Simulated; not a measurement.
## Point defect V_Si+B_C in 3C silicon carbide

Level of theory: PBE, PAW (plane waves to 420 eV). The supercell holds 64 host sites (2×2×2 repeats of a cell of 8 atoms), with a 2×2×2 shifted k-point sampling for the final energies. Sites at the start: the Si site; C 1.90 Å away. Charged cells carry a point-charge image correction with potential alignment at far atoms. Dielectric constants: PBE linear response of the host. Host gap at this level: 1.37 eV. A cell of this size leaves errors of a few tenths of an eV. The semilocal functional narrows the gap, so deep levels can fall outside it. Spin–orbit coupling is left out. Each state is the lowest found from its start.

Formation energies E_f are given with the Fermi level at the valence-band maximum. Chemical conditions: C-rich (Δμ(C) = 0.00 eV, Δμ(Si) = -0.41 eV, Δμ(B) = -0.13 eV, bounded by B4C (Cm); only phases computed here count, gases as isolated molecules at 0 K); Si-rich (Δμ(C) = -0.41 eV, Δμ(Si) = 0.00 eV, Δμ(B) = -0.024 eV, bounded by B4C (Cm); only phases computed here count, gases as isolated molecules at 0 K). Reference phases: B: alpha boron, C: graphite, Si: silicon.

The name describes the start; the neighbours show where the atoms ended.

Charges with a result: 0, −1, −2. Others weren't obtained, and one of them could lie lower, also by skipping a charge.

```csv
charge,moment (μB),largest move off a lattice site (Å),neighbours of the last B atom of the defect at the end (Å),image correction with alignment (eV),"E_f, C-rich (eV)","E_f, Si-rich (eV)",above the lowest spin state (eV)
0,1.0,0.16,"Si 1.96, Si 1.96, Si 1.96",0.00,7.83,7.73,0.00
0†,fractional,0.17,"Si 1.95, Si 1.96, Si 1.96",0.00,7.83,7.73,0.01
−1,2.0,0.14,"Si 1.94, Si 1.94, Si 1.94",0.52,8.53,8.43,0.00
−1†,not spin-polarised,0.15,"Si 1.95, Si 1.95, Si 1.95",0.53,–,–,0.17
−2†,1.0,0.14,"Si 1.94, Si 1.94, Si 1.94",1.40,–,–,0.00
```

† Not settled in this cell, so no level is given: charge −2: a level filled in part, level within 0.1 eV of a band edge or past it.

Starting moments that weren't kept: charge 0 began with 3 μB and ended with 1.0.

Transition levels above the valence-band maximum: ε(0/−1) = 0.70 eV. With a charge missing or unsettled, these needn't be thermodynamic levels.

All states together cost roughly 60 core-minutes.
